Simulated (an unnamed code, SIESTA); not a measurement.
# One structure in several programs: PbO2 (P4_2/mnm, 6 atoms in the cell)

Self-consistent single point.

```
PbO2
1.0
    4.88807     0.00000     0.00000
    0.00000     4.88807     0.00000
    0.00000     0.00000     3.33605
Pb O
2 4
Direct
  0.00000   0.00000   0.00000
  0.50000   0.50000   0.50000
  0.30743   0.30743   0.00000
  0.69257   0.69257   0.00000
  0.19257   0.80743   0.50000
  0.80743   0.19257   0.50000
```

Shared settings, as the unnamed code writes them: kpoints.mp_grid.grid = 6 6 8; magnetization.spin_orbit = true; scf.occupations.method = gaussian; scf.occupations.width = 0.136 eV. Potentials and cutoffs stand in the table.

```tsv
code	model	pressure (GPa)	largest force (eV/Å)	cutoff
SIESTA	GGA PBE with spin-orbit coupling, numerical atomic orbitals DZP, PseudoDojo PBE fully relativistic norm-conserving potentials (rewritten from UPF to PSML)	–	0.154	grid 400 Ry
unnamed code	PBE with spin-orbit coupling, default PAW files	16.74	0.196	default
```

A dash marks a value that a program does not give, or that is left out as unsure.

No clean gap comes from SIESTA: levels at the Fermi energy touch, overlap or are partly filled at this smearing.

The spread over the programs that give each value: largest force within 0.042 eV/Å.

SIESTA uses small atom-centred bases, whose incompleteness enters pressures, forces and empty levels differently from a plane-wave cutoff.

The starting cell comes from a database of computed structures (which also holds hypothetical and non-ambient phases and stackings), without a prior relaxation at this level. Its lattice was rescaled by a random factor within 2.5 % of one.

Keys are those of the unnamed code.
